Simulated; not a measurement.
A periodic model of amorphous Co36Zr6Ta6:

```
Co6TaZr
1.0
    8.84303    -0.23329    -0.16602
   -0.23329     8.24662    -0.10402
   -0.16602    -0.10402     8.63510
Co Zr Ta
36 6 6
Direct
  0.19181   0.69410   0.05335
  0.10511   0.88031   0.25768
  0.20083   0.11936   0.08919
  0.39786   0.75505   0.87223
  0.77711   0.69219   0.45075
  0.45714   0.60913   0.11015
  0.01289   0.19805   0.86026
  0.62040   0.92707   0.47362
  0.77839   0.94887   0.72162
  0.75982   0.12573   0.94815
  0.49532   0.65911   0.39782
  0.51745   0.47882   0.77225
  0.10658   0.37962   0.13904
  0.89471   0.94796   0.41025
  0.58237   0.74733   0.67530
  0.70462   0.81374   0.21259
  0.23858   0.97927   0.86185
  0.84844   0.36500   0.08615
  0.32172   0.61137   0.63534
  0.61730   0.89555   0.96690
  0.85236   0.17949   0.57808
  0.58550   0.34765   0.00689
  0.03459   0.96134   0.66354
  0.93617   0.64825   0.19364
  0.04126   0.71425   0.49784
  0.22899   0.18077   0.67102
  0.44974   0.10957   0.01329
  0.78546   0.36401   0.80193
  0.86072   0.67113   0.71593
  0.92283   0.42805   0.36901
  0.94741   0.10121   0.15423
  0.99228   0.53206   0.92661
  0.67982   0.51071   0.24026
  0.13251   0.71609   0.77353
  0.43749   0.12650   0.44562
  0.34931   0.37873   0.52029
  0.69843   0.15325   0.26607
  0.52925   0.13167   0.73214
  0.40111   0.90248   0.21663
  0.12006   0.18127   0.39564
  0.28023   0.40231   0.90030
  0.65608   0.42254   0.53057
  0.21259   0.58143   0.33516
  0.40952   0.33360   0.23914
  0.96472   0.87915   0.96201
  0.30079   0.88278   0.55537
  0.71413   0.62107   0.95711
  0.03009   0.43100   0.63729
```

These are PBE, scalar-relativistic without spin-orbit coupling (plane waves to 420 eV, PAW) values and carry that method's errors. Neutral PBE cell, which sets pressure, moment and energy at the relaxed geometry: sampling: a 2×2×2 Γ-centred mesh; Fermi-Dirac width 0.1 eV; collinear spin, started from moments on atoms; no Hubbard U, moments started parallel, and no other order was tried. In the spin-polarised cell the level spacing at the Fermi energy can part levels of unlike spin.

It comes from a melt-quench run on a machine-learned potential (CHGNet), relaxed afterwards by DFT. The hot cell started wider than the set density and was brought back towards it in steps. It is the lowest in DFT energy of 3 quenches. It is a model cell: composition and starting density were chosen by hand, and all elements were melted together. No dispersion term was used. Its density started from a set value of 9.47 and ended at 9.91 g/cm³. The quench (nominally 140 K/ps over its main leg) was far faster than any real one, so the model tends to hold more defects than a real film. A cell of this size samples the disorder only roughly. Volume and shape were free in the relaxation.

Question: Give the net moment of the cell and how the moments on Co and Zr are aligned. Also list the residual pressure and forces and the level spacing at the Fermi energy.

Answer: 
| Quantity | Result |
|---|---|
| Pressure on a 2×2×2 Γ-centred mesh | -0.10 GPa |
| Largest force and stress component on that mesh (the relaxation ran on one k-point at (1/4, 1/4, 1/4)) | 0.13 eV/Å and 0.2 GPa |
| Level spacing at the Fermi energy on a 2×2×2 Γ-centred mesh (PBE) | within the smearing (under twice its width) |
| Net moment | 33.50 μB (Co moments all parallel, with small opposite moments on Zr) |

Bonds are counted up to Co-Co 3.02 Å, Co-Zr 3.68 Å, Co-Ta 3.64 Å, Zr-Zr 4.04 Å, Zr-Ta 3.72 Å, Ta-Ta 3.56 Å.
